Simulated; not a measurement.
## Ba under a change: uniaxial strain ε_zz = −2.50 %

Start from Ba in the bcc (W type) structure (space group Im-3m, No. 229; a = 5.0241 Å; relaxed with 0.1 eV smearing). Axes: x, y, z lie along the cube axes.

Now apply this change: uniaxial strain ε_zz = −2.50 %, all other strain components held at zero, atoms relaxed at fixed cell.

All numbers come from Kohn–Sham DFT with the PBE functional, run with PAW and 420 eV plane waves, without spin-orbit coupling. k-mesh 19×19×19 (Γ-centred); smearing 0.1 eV (Fermi–Dirac).

The space group goes from Im-3m (No. 229) to I4/mmm (No. 139) and the shortest interatomic distance drops by 0.036 Å, from 4.351 Å to 4.315 Å. The energy rises by 1.5 meV/atom and the pressure (mean of the normal stresses, compression positive) goes from zero to 0.2 GPa. The band gap remains zero and the stress (xx, yy, zz, yz, xz, xy; compression positive) is (0.2, 0.2, 0.3, 0.0, 0.0, 0.0) GPa.

Final structure:

```yaml
crystal:
  lattice:
    - [-2.51206, 2.51206, 2.44926]
    - [2.51206, -2.51206, 2.44926]
    - [2.51206, 2.51206, -2.44926]
  atoms:
    - { symbol: Ba, position: [0.00000, 0.00000, 0.00000] }
```

No phonon test of stability was made.
